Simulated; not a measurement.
Starting geometry of a relaxation of a model of amorphous Si₂₄O₅₀Sn, as a machine-learned potential (CHGNet) left it. It is a model cell: composition and starting density were chosen by hand, and all elements were melted together.

```yaml
crystal:
  lattice:
    - [10.41355, 0.00000, 0.00000]
    - [0.00000, 10.41355, 0.00000]
    - [0.00000, 0.00000, 10.41355]
  atoms:
    - { symbol: Si, position: [0.34034, 0.99771, 0.18284] }
    - { symbol: Si, position: [0.22521, 0.98332, 0.90538] }
    - { symbol: Si, position: [0.16467, 0.94830, 0.40129] }
    - { symbol: Si, position: [0.54037, 0.36956, 0.74720] }
    - { symbol: Si, position: [0.48063, 0.78523, 0.35523] }
    - { symbol: Si, position: [0.99199, 0.37409, 0.90350] }
    - { symbol: Si, position: [0.85721, 0.80811, 0.72082] }
    - { symbol: Si, position: [0.85943, 0.39431, 0.45036] }
    - { symbol: Si, position: [0.22694, 0.69176, 0.30617] }
    - { symbol: Si, position: [0.61929, 0.65127, 0.81341] }
    - { symbol: Si, position: [0.35498, 0.17207, 0.73143] }
    - { symbol: Si, position: [0.37949, 0.35699, 0.51392] }
    - { symbol: Si, position: [0.10966, 0.38645, 0.09980] }
    - { symbol: Si, position: [0.92280, 0.95231, 0.97576] }
    - { symbol: Si, position: [0.34164, 0.72394, 0.81030] }
    - { symbol: Si, position: [0.50176, 0.18924, 0.31218] }
    - { symbol: Si, position: [0.42438, 0.00177, 0.52813] }
    - { symbol: Si, position: [0.77843, 0.71207, 0.05625] }
    - { symbol: Si, position: [0.87871, 0.90414, 0.43816] }
    - { symbol: Si, position: [0.76387, 0.65787, 0.33443] }
    - { symbol: Si, position: [0.22535, 0.63997, 0.03714] }
    - { symbol: Si, position: [0.09058, 0.62567, 0.79053] }
    - { symbol: Si, position: [0.80357, 0.25748, 0.70321] }
    - { symbol: Si, position: [0.13136, 0.43471, 0.37299] }
    - { symbol: O, position: [0.32008, 0.98395, 0.02973] }
    - { symbol: O, position: [0.99061, 0.72386, 0.72158] }
    - { symbol: O, position: [0.21718, 0.74008, 0.15637] }
    - { symbol: O, position: [0.46020, 0.32112, 0.38429] }
    - { symbol: O, position: [0.48162, 0.42740, 0.61137] }
    - { symbol: O, position: [0.77897, 0.98566, 0.34932] }
    - { symbol: O, position: [0.35657, 0.66458, 0.95617] }
    - { symbol: O, position: [0.12184, 0.33473, 0.24800] }
    - { symbol: O, position: [0.07616, 0.96605, 0.95245] }
    - { symbol: O, position: [0.85895, 0.27827, 0.34550] }
    - { symbol: O, position: [0.10423, 0.67176, 0.94166] }
    - { symbol: O, position: [0.96677, 0.44685, 0.04826] }
    - { symbol: O, position: [0.85294, 0.91369, 0.83848] }
    - { symbol: O, position: [0.11011, 0.28754, 0.97345] }
    - { symbol: O, position: [0.88681, 0.81814, 0.05899] }
    - { symbol: O, position: [0.22598, 0.49059, 0.08137] }
    - { symbol: O, position: [0.30915, 0.24438, 0.59875] }
    - { symbol: O, position: [0.86284, 0.13306, 0.63639] }
    - { symbol: O, position: [0.83769, 0.88165, 0.58653] }
    - { symbol: O, position: [0.77762, 0.52011, 0.40244] }
    - { symbol: O, position: [0.44467, 0.05194, 0.67608] }
    - { symbol: O, position: [0.65910, 0.69860, 0.96283] }
    - { symbol: O, position: [0.86496, 0.06952, 0.06306] }
    - { symbol: O, position: [0.39099, 0.14188, 0.21246] }
    - { symbol: O, position: [0.80864, 0.37270, 0.59537] }
    - { symbol: O, position: [0.37913, 0.66575, 0.33778] }
    - { symbol: O, position: [0.77464, 0.62496, 0.17881] }
    - { symbol: O, position: [0.51355, 0.08667, 0.43107] }
    - { symbol: O, position: [0.01564, 0.98097, 0.43006] }
    - { symbol: O, position: [0.46600, 0.85294, 0.49666] }
    - { symbol: O, position: [0.26877, 0.01153, 0.49862] }
    - { symbol: O, position: [0.74112, 0.70101, 0.73053] }
    - { symbol: O, position: [0.65102, 0.26068, 0.73936] }
    - { symbol: O, position: [0.01175, 0.42318, 0.46908] }
    - { symbol: O, position: [0.62777, 0.20337, 0.22193] }
    - { symbol: O, position: [0.04136, 0.47720, 0.79430] }
    - { symbol: O, position: [0.27646, 0.86539, 0.81538] }
    - { symbol: O, position: [0.17633, 0.79311, 0.41199] }
    - { symbol: O, position: [0.62351, 0.72492, 0.34797] }
    - { symbol: O, position: [0.42542, 0.28546, 0.81660] }
    - { symbol: O, position: [0.23662, 0.63627, 0.72916] }
    - { symbol: O, position: [0.24009, 0.11143, 0.81722] }
    - { symbol: O, position: [0.87719, 0.75833, 0.37419] }
    - { symbol: O, position: [0.87483, 0.29722, 0.84035] }
    - { symbol: O, position: [0.44491, 0.89015, 0.23965] }
    - { symbol: O, position: [0.49030, 0.72284, 0.76103] }
    - { symbol: O, position: [0.20031, 0.98930, 0.25426] }
    - { symbol: O, position: [0.12524, 0.57546, 0.30753] }
    - { symbol: O, position: [0.26036, 0.43958, 0.45875] }
    - { symbol: O, position: [0.59655, 0.49694, 0.82233] }
    - { symbol: Sn, position: [0.80186, 0.13461, 0.23710] }
```

These are PBE, scalar-relativistic without spin-orbit coupling (plane waves to 420 eV, PAW) values and carry that method's errors. Sampling: the zone centre alone; Fermi-Dirac width 0.02 eV; no spin polarisation. The cell may change its shape at fixed volume.

Cut-offs for bonds: Si-Si 2.60 Å, Si-O 1.98 Å, Si-Sn 2.75 Å, O-O 1.58 Å, O-Sn 2.46 Å, Sn-Sn 3.06 Å. Two cations that share two anions don't count as bonded, nor two that share one unless they lie closer than Si-Si 2.38 Å, Si-Sn 2.68 Å, Sn-Sn 2.97 Å.

What does the relaxation do?

The energy falls by 27 meV/atom in 26 steps, and the largest force component goes from 2.42 to 0.020 eV/Å. The run converged. Stress components of up to 0.2 GPa stay. Mean coordination at one set of cut-offs (metal atoms count anions alone where O, N, F or Cl are present): Si 3.96 to 4.00, O 1.98 to 2.00, Sn 4.00 to 4.00. A later run seeded with moments lost them.

How do the atoms move (Å, apart from the cell's own change and a common shift)?


| atom | dx | dy | dz |
|---|---|---|---|
| O34 | -0.50 | 0.54 | -0.79 |
| O42 | -0.36 | -0.07 | -1.01 |
| O68 | 0.44 | -0.20 | -0.95 |
| O53 | 0.12 | -0.02 | 0.80 |
| Si23 | 0.02 | -0.05 | -0.79 |
| O48 | -0.35 | -0.25 | 0.61 |
| Si19 | -0.10 | 0.64 | 0.38 |
| O73 | 0.00 | -0.70 | -0.18 |
| O59 | -0.29 | -0.66 | 0.08 |
| O38 | 0.22 | 0.24 | -0.62 |
| O28 | 0.32 | -0.42 | 0.46 |
| O51 | 0.56 | 0.40 | 0.06 |
| Si6 | 0.08 | 0.03 | -0.64 |
| O30 | 0.54 | 0.13 | -0.31 |
| O49 | -0.14 | -0.02 | -0.61 |
| O36 | -0.12 | -0.13 | -0.57 |
| O66 | 0.46 | 0.01 | 0.35 |
| O58 | -0.02 | -0.40 | -0.42 |
| Si1 | -0.36 | -0.19 | 0.41 |
| O67 | -0.05 | 0.44 | 0.36 |
| O71 | -0.35 | -0.20 | 0.39 |
| Si16 | -0.01 | -0.44 | 0.33 |
| O43 | -0.40 | 0.30 | 0.18 |
| O32 | -0.05 | 0.01 | -0.52 |
| Si18 | 0.40 | 0.30 | 0.08 |
| O44 | 0.32 | 0.39 | -0.07 |
| Si8 | -0.07 | 0.18 | -0.47 |
| O52 | 0.19 | -0.40 | 0.23 |
| O25 | -0.31 | -0.10 | 0.36 |
| O64 | 0.46 | -0.02 | 0.18 |
| O27 | -0.37 | -0.14 | 0.28 |
| O39 | 0.23 | 0.41 | 0.10 |
| Si13 | -0.05 | 0.05 | -0.46 |
| O60 | -0.18 | 0.19 | -0.39 |
| O57 | 0.16 | 0.11 | -0.42 |
| Si3 | -0.05 | -0.17 | 0.41 |
| O69 | -0.30 | -0.18 | 0.28 |
| Si20 | 0.22 | 0.37 | 0.07 |
| Si11 | 0.34 | -0.07 | 0.26 |
| O46 | 0.42 | 0.08 | 0.00 |
| O33 | -0.07 | 0.35 | -0.24 |
| O31 | -0.27 | 0.23 | 0.25 |
| O45 | 0.32 | -0.11 | 0.25 |
| Si17 | 0.23 | -0.25 | 0.25 |
| O55 | 0.20 | -0.22 | 0.26 |
| O70 | -0.10 | -0.14 | 0.35 |
| O54 | 0.21 | -0.24 | 0.21 |
| Si24 | 0.04 | -0.28 | -0.26 |
| Si12 | 0.02 | -0.32 | 0.19 |
| O41 | 0.16 | -0.20 | 0.26 |
| O72 | 0.12 | -0.22 | 0.25 |
| O29 | -0.24 | 0.01 | 0.25 |
| O35 | -0.33 | 0.06 | 0.01 |
| O47 | -0.04 | 0.31 | -0.10 |
| Si21 | -0.28 | 0.09 | 0.08 |
| O74 | 0.30 | 0.05 | -0.01 |
| O62 | -0.02 | -0.13 | 0.27 |
| Si7 | -0.25 | 0.13 | -0.04 |
| Si9 | -0.06 | -0.15 | 0.21 |
| Si22 | -0.21 | 0.13 | -0.09 |
| O40 | -0.18 | 0.13 | -0.15 |
| O26 | -0.18 | 0.16 | -0.09 |
| Si15 | -0.12 | 0.05 | 0.22 |
| O63 | 0.05 | 0.02 | -0.25 |
| O56 | -0.19 | 0.11 | -0.12 |
| Si14 | -0.01 | 0.25 | -0.03 |
| O37 | -0.22 | 0.04 | 0.11 |
| O65 | -0.15 | 0.08 | 0.12 |
| Si4 | 0.18 | 0.04 | 0.03 |
| Si2 | 0.03 | 0.11 | 0.12 |
| Si5 | 0.00 | -0.14 | 0.09 |
| Sn75 | -0.09 | 0.11 | -0.07 |
| O50 | 0.01 | -0.13 | 0.07 |
| O61 | -0.01 | 0.07 | 0.09 |
| Si10 | 0.10 | 0.02 | 0.05 |
